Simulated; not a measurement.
Start from AlP in the zinc blende structure (space group F-43m, No. 216; a = 5.4786 Å). Axes: x, y, z lie along the cube axes.

All numbers come from r2SCAN, PAW, 500 eV (no spin-orbit coupling).

Strains are applied to the cell and any free atomic positions relax; under biaxial strain the out-of-plane vector relaxes too; under stress the whole cell relaxes.

One change was made to it. Results:

```json
[
 {"quantity": "energy relative to the base (free energy F)", "base": "0 meV/atom", "after": "+0.4 meV/atom"},
 {"quantity": "valence-band top at Γ (three highest levels, from the VBM)", "base": "0.00, 0.00, 0.00 eV", "after": "0.00, -0.04, -0.05 eV"}
]
```

Name the change that was made.
(A) biaxial strain +0.40 %, plane normal [110], relaxed out of plane
(B) strain tensor (xx, yy, zz, yz, xz, xy) = (−0.89, −1.79, −0.61, −1.62, −1.41, +1.18) %
(C) biaxial strain +3.10 %, plane normal [001], relaxed out of plane
(D) strain tensor (xx, yy, zz, yz, xz, xy) = (−0.24, +1.01, −1.47, −0.06, −0.65, −0.94) %
(E) uniaxial stress, 8 GPa compression along x

A, biaxial strain +0.40 %, plane normal [110], relaxed out of plane. For comparison, the energy relative to the base in the other runs: strain tensor (xx, yy, zz, yz, xz, xy) = (−0.89, −1.79, −0.61, −1.62, −1.41, +1.18) % gives +17 meV/atom; strain tensor (xx, yy, zz, yz, xz, xy) = (−0.24, +1.01, −1.47, −0.06, −0.65, −0.94) % gives +3.9 meV/atom; biaxial strain +3.10 %, plane normal [001], relaxed out of plane gives +16 meV/atom; uniaxial stress, 8 GPa compression along x gives +75 meV/atom.

A biaxial case was relaxed in a doubled cell and then solved in the primitive one. The levels and masses belong to the bands next to the band gap. Stability under load was not tested beyond the relaxation.
